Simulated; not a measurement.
zinc blende BP, (001) cell, on its own PBE lattice.

```yaml
crystal:
  lattice:
    - [3.21619, 0.00000, 0.00000]
    - [0.00000, 3.21619, 0.00000]
    - [0.00000, 0.00000, 4.54849]
  atoms:
    - { symbol: B, position: [0.00000, 0.00000, 0.00000] }
    - { symbol: P, position: [0.50000, 0.00000, 0.25000] }
    - { symbol: B, position: [0.50000, 0.50000, 0.50000] }
    - { symbol: P, position: [0.00000, 0.50000, 0.75000] }
```

Values marked by level come from PBE (plane waves to 420 eV, PAW); r2SCAN (plane waves to 500 eV, PAW); PBE with spin-orbit coupling (plane waves to 420 eV, PAW); HSE06 (plane waves to 420 eV, PAW). Geometries and values that name no level are of the first. Values not marked SOC have no spin–orbit coupling; PBE gaps are too small against experiment. Its k-point mesh 10×10×7, Fermi–Dirac width 0.01 eV. HSE06 ran on meshes of its own (6×6×5); its edges and gaps are taken over the mesh and over extra points off it, mostly where PBE has its edges.

All levels ran on one geometry.

| level | mesh | gap (eV) | valence edge over the mean potential (eV) | conduction edge (eV) |
|---|---|---|---|---|
| PBE | 10×10×7 | 1.25 | 7.30 | 8.55 |
| r2SCAN | 10×10×7 | 1.42 | 7.27 | 8.69 |
| HSE06 | 6×6×5 | 1.97 | 6.88 | 8.86 |
| PBE+SOC | 10×10×7 | 1.24 | 7.32 | 8.55 |

Question: How far does the split-off band lie under the valence top at Γ?

Answer: 0.04 eV (PBE+SOC).
